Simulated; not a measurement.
The parent structure is ZrSe2 in the CdI2 type structure (space group P-3m1, No. 164; a = 3.660 Å, c = 5.841 Å; layered, stacked along the Cartesian z axis; relaxed with 0.1 eV smearing). Axes: x lies along a and z along c of the hexagonal cell.

Method: PBEsol-D3(BJ) (plane waves to 420 eV, PAW, no SOC).

Strains are applied to the cell and any free atomic positions relax; under biaxial strain the out-of-plane vector relaxes too.

One change was made to it. Results:

```json
[
 {"quantity": "shortest interatomic distance", "base": "2.655 Å", "after": "2.639 Å"},
 {"quantity": "pressure (mean of the normal stresses, compression positive)", "base": "0.0 GPa", "after": "2.8 GPa"}
]
```

### Question
Which change produced these results?
A) biaxial strain −3.00 %, plane normal [001], relaxed out of plane
B) biaxial strain −1.50 %, plane normal [001], relaxed out of plane
C) biaxial strain +1.00 %, plane normal [001], relaxed out of plane
D) biaxial strain +1.50 %, plane normal [001], relaxed out of plane
E) biaxial strain +3.00 %, plane normal [001], relaxed out of plane

### Answer
A, biaxial strain −3.00 %, plane normal [001], relaxed out of plane. For comparison, the pressure in the other runs: biaxial strain +1.00 %, plane normal [001], relaxed out of plane gives -0.9 GPa; biaxial strain −1.50 %, plane normal [001], relaxed out of plane gives 1.4 GPa; biaxial strain +3.00 %, plane normal [001], relaxed out of plane gives -2.4 GPa; biaxial strain +1.50 %, plane normal [001], relaxed out of plane gives -1.3 GPa.

Stability against distortions was not tested. All final runs are without spin polarisation.

The program is an electronic-structure code.
